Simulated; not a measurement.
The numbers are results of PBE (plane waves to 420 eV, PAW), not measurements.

Plane-averaged electrostatic potential energy along the normal, in eV from the Fermi level, for a constructed model of the (111) surface of fcc Ag, a pseudomorphic layer of Ni in the other hollow (bottom of the slab: a bare face, its two planes held):

(z (Å), V (eV)): (3.67, 4.42); (3.95, 4.42); (4.24, 4.42); (4.52, 4.42); (4.80, 4.42); (5.08, 4.41); (5.37, 4.39); (5.65, 4.35); (5.93, 4.27); (6.21, 4.12); (6.50, 3.79); (6.78, 3.12); (7.06, 1.66); (7.34, -2.00); (7.63, -7.05); (7.91, -10.90); (8.19, -11.93); (8.47, -9.80); (8.75, -5.35); (9.04, -0.76); (9.32, 1.01); (9.60, -0.44); (9.88, -4.90); (10.17, -9.54); (10.45, -12.04); (10.73, -11.41); (11.01, -7.87); (11.30, -2.95); (11.58, 0.54); (11.86, 0.66); (12.14, -2.57); (12.43, -7.49); (12.71, -11.22); (12.99, -12.11); (13.27, -9.83); (13.56, -5.28); (13.84, -0.68); (14.12, 1.02); (14.40, -0.48); (14.69, -4.98); (14.97, -9.60); (15.25, -12.02); (15.53, -11.31); (15.81, -7.70); (16.10, -2.77); (16.38, 0.65); (16.66, 0.73); (16.94, -2.50); (17.23, -7.42); (17.51, -11.16); (17.79, -12.05); (18.07, -9.78); (18.36, -5.22); (18.64, -0.61); (18.92, 1.12); (19.20, -0.32); (19.49, -4.76); (19.77, -9.37); (20.05, -11.81); (20.33, -11.12); (20.62, -7.57); (20.90, -2.76); (21.18, 0.29); (21.46, -1.34); (21.75, -7.23); (22.03, -12.51); (22.31, -13.29); (22.59, -9.02); (22.88, -2.47); (23.16, 1.80); (23.44, 3.31); (23.72, 4.03); (24.00, 4.39); (24.29, 4.56); (24.57, 4.65); (24.85, 4.69); (25.13, 4.71); (25.42, 4.72); (25.70, 4.73); (25.98, 4.73); (26.26, 4.73); (26.55, 4.73)

Model: 7-atom slab, 14.2 Å thick at the start with caps and adatoms, 15x15x1 mesh, Fermi-Dirac 0.1 eV, dipole correction, 2 atoms held, the rest relaxed; start symmetry kept, larger cells not searched; spin-polarised, ending with about 0.6 μB a cell; orders that need a larger cell were not tried, no spin-orbit, no U. In PBE it lies 0.01 eV a 1x1 cell over the lowest computed structure of the same composition (a pseudomorphic layer of Ni in the host's stacking).

The surface cell has an area of 7.45 Å². What dipole along the normal does the step between the two vacuum levels imply?

the top vacuum level lies 0.31 eV above the bottom one; p = −ε₀ A ΔV (ε₀ = 0.005526 e/(V·Å)) gives -0.01 e·Å a cell.
